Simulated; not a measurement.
**NaI, response to strain**

The parent structure is NaI in the rock salt structure (space group Fm-3m, No. 225; a = 6.402 Å). Axes: x, y, z lie along the cube axes.

Strains are applied to the cell and any free atomic positions relax; under biaxial strain the out-of-plane vector relaxes too.

Level of theory: PBEsol (plane waves to 420 eV, PAW, no SOC).

Notes on the quantities. in-plane stress: mean in-plane stress (compression positive); energy relative to the base: free energy F.

```tsv
case	electron mass	in-plane stress	energy relative to the base
base	0.26 mₑ (at Γ)	–	0 meV/atom
biaxial strain −3.00 %, plane normal [001], relaxed out of plane	0.25 mₑ (at Γ)	?	+8.6 meV/atom
biaxial strain −2.50 %, plane normal [001], relaxed out of plane	0.25 mₑ (at Γ)	+1.2 GPa	+5.9 meV/atom
biaxial strain −2.00 %, plane normal [001], relaxed out of plane	0.25 mₑ (at Γ)	?	+3.7 meV/atom
biaxial strain −1.50 %, plane normal [001], relaxed out of plane	0.25 mₑ (at Γ)	?	+2.0 meV/atom
biaxial strain +0.50 %, plane normal [001], relaxed out of plane	0.26 mₑ (at Γ)	-0.2 GPa	+0.2 meV/atom
biaxial strain +1.50 %, plane normal [001], relaxed out of plane	0.26 mₑ (at Γ)	-0.5 GPa	+1.7 meV/atom
biaxial strain +2.00 %, plane normal [001], relaxed out of plane	0.26 mₑ (at Γ)	-0.7 GPa	?
biaxial strain +2.50 %, plane normal [001], relaxed out of plane	0.26 mₑ (at Γ)	-0.8 GPa	+4.6 meV/atom
biaxial strain +3.00 %, plane normal [001], relaxed out of plane	0.26 mₑ (at Γ)	-1.0 GPa	+6.4 meV/atom
```

What belongs in the blanks?


- biaxial strain −3.00 %, plane normal [001], relaxed out of plane, in-plane stress: +1.5 GPa
- biaxial strain −2.00 %, plane normal [001], relaxed out of plane, in-plane stress: +0.9 GPa
- biaxial strain −1.50 %, plane normal [001], relaxed out of plane, in-plane stress: +0.7 GPa
- biaxial strain +2.00 %, plane normal [001], relaxed out of plane, energy relative to the base: +3.0 meV/atom

Spin-orbit coupling, missing from the scalar runs, can matter with I. The levels and masses belong to the bands next to the band gap. Masses are band curvatures over ±0.01 Å⁻¹ around the edge. No phonon test of stability was made.

The program is a quantum-chemistry and plane-wave code.
